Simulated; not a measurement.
Step 2 of the relaxation of Sb on the P site in zinc-blende GaP, charge 0: positions (Å) and forces (eV/Å). Computed with PBE, PAW (plane waves to 420 eV). 2×2×2 shifted k-points, no spin polarisation. The relaxation began from host sites, with small random moves. Other starts of this defect can end lower.

```
64
Lattice="11.0145 0.0000 0.0000 0.0000 0.0000 -11.0145 0.0000 11.0145 0.0000" Properties=species:S:1:pos:R:3:forces:R:3 pbc="T T T"
Ga    -0.0043    -0.0066    -0.0021    0.0783    0.0656   -0.0474
Ga    -0.0970     2.6543    -2.8919    0.0157    0.0622    0.1994
Ga     2.8692     2.6011     0.1004    0.0156    0.3504    0.0268
Ga     2.7599    -0.0150    -2.7631    0.0068    0.0831    0.0881
Sb     1.3841     4.1390    -1.3606   -0.0104   -0.0604   -0.1134
P      1.3893     1.3337    -4.1806   -0.1370   -0.0297    0.1082
P      4.1828     1.3355    -1.3810   -0.0609   -0.1449   -0.0009
P      4.1768     4.1178    -4.1687   -0.1051    0.1610    0.0076
Ga    -0.1321     5.6212     0.1177    0.1059   -0.0853   -0.0355
Ga     0.0115     8.2620    -2.7634   -0.0622   -0.0502    0.0915
Ga     2.7578     8.2646    -0.0004   -0.0755   -0.0446    0.0024
Ga     2.8830     5.6274    -2.8623   -0.1044   -0.1123    0.0228
P      1.3802     9.6359    -1.3824   -0.0065    0.0076    0.0386
P      1.3742     6.9128    -4.1799    0.2007    0.0815    0.1328
P      4.1849     6.9351    -1.3778   -0.1025   -0.1209    0.0303
P      4.1412     9.6412    -4.1362    0.0065   -0.0232   -0.0618
Ga    -0.0158    -0.0244    -5.5231    0.1244   -0.0362   -0.0149
Ga     0.0017     2.7538    -8.2499    0.0908   -0.0083   -0.0380
Ga     2.7533     2.7440    -5.5086    0.0591    0.0995   -0.0806
Ga     2.7741    -0.0173    -8.2443   -0.1057   -0.0622    0.0680
P      1.3807     4.1336    -6.8765   -0.0266    0.0065   -0.0307
P      1.3911     1.3328    -9.5983   -0.1604   -0.0049   -0.0009
P      4.1400     1.3794    -6.8884   -0.0080   -0.0186    0.0213
P      4.1711     4.1324    -9.6087   -0.1865   -0.1768    0.0049
Ga    -0.0026     5.5189    -5.5071    0.0332   -0.0919   -0.1367
Ga    -0.0172     8.2832    -8.2428    0.1666   -0.0054    0.0120
Ga     2.7680     8.2850    -5.5308   -0.1229   -0.0201    0.0252
Ga     2.7527     5.5155    -8.2589    0.0233   -0.1161    0.0143
P      1.3779     9.6389    -6.8864   -0.0073    0.0229   -0.0081
P      1.3695     6.9146    -9.5961   -0.0310    0.0825   -0.0876
P      4.1347     6.8880    -6.8839    0.0130   -0.0093   -0.0019
P      4.1344     9.6251    -9.6275    0.0455    0.0422   -0.0266
Ga     5.5329    -0.0236     0.0228   -0.0032   -0.0429   -0.1588
Ga     5.5093     2.7495    -2.7579    0.0946    0.0385    0.0515
Ga     8.2574     2.7569     0.0099   -0.0833   -0.0655   -0.1665
Ga     8.2559    -0.0058    -2.7605   -0.0745   -0.0814    0.0772
P      6.8835     4.1309    -1.3814    0.0202   -0.0191    0.0415
P      6.8834     1.3685    -4.1299    0.0242    0.0402   -0.0559
P      9.6017     1.3497    -1.3814    0.1514    0.0968   -0.0397
P      9.5985     4.1476    -4.1828    0.0213   -0.2067    0.0619
Ga     5.5083     5.4999     0.0088    0.0702    0.0604   -0.1269
Ga     5.5288     8.2829    -2.7621    0.0945    0.0654    0.0397
Ga     8.2395     8.2846     0.0157   -0.0258    0.0270   -0.1076
Ga     8.2634     5.5054    -2.7587   -0.0432    0.0239    0.0988
P      6.8919     9.6440    -1.3837   -0.0176    0.0081    0.0736
P      6.8922     6.8906    -4.1294   -0.0177    0.0024   -0.0219
P      9.5937     6.9259    -1.3698    0.0793   -0.0006   -0.0689
P      9.6307     9.6305    -4.1268    0.0413    0.0191   -0.0563
Ga     5.5126     0.0047    -5.5162   -0.0223   -0.0066    0.0459
Ga     5.5299     2.7465    -8.2518    0.0031    0.1156    0.0302
Ga     8.2411     2.7387    -5.5300   -0.0118    0.1138    0.0092
Ga     8.2610    -0.0039    -8.2519    0.0172    0.0034   -0.0428
P      6.8830     4.1291    -6.8853    0.0012    0.0446    0.0146
P      6.8923     1.3680    -9.6289    0.0001    0.0248   -0.0078
P      9.6380     1.3677    -6.8870   -0.0126    0.0322    0.0307
P      9.5931     4.1131    -9.6013    0.0916    0.1935    0.0889
Ga     5.5291     5.5249    -5.5188    0.0172   -0.1621   -0.0402
Ga     5.5134     8.2596    -8.2506   -0.0352   -0.0240   -0.0408
Ga     8.2620     8.2594    -5.5118    0.0027   -0.0013    0.0427
Ga     8.2422     5.5184    -8.2449   -0.0248   -0.1285    0.0117
P      6.8854     9.6353    -6.8819    0.0193    0.0160    0.0066
P      6.8783     6.8896    -9.6332    0.0288   -0.0196    0.0052
P      9.6352     6.8874    -6.8850   -0.0167    0.0174   -0.0040
P      9.6376     9.6460    -9.6331   -0.0626   -0.0283   -0.0008
```

The cell's energy here lies 0.049 eV above the relaxed end, reached after 5 steps.
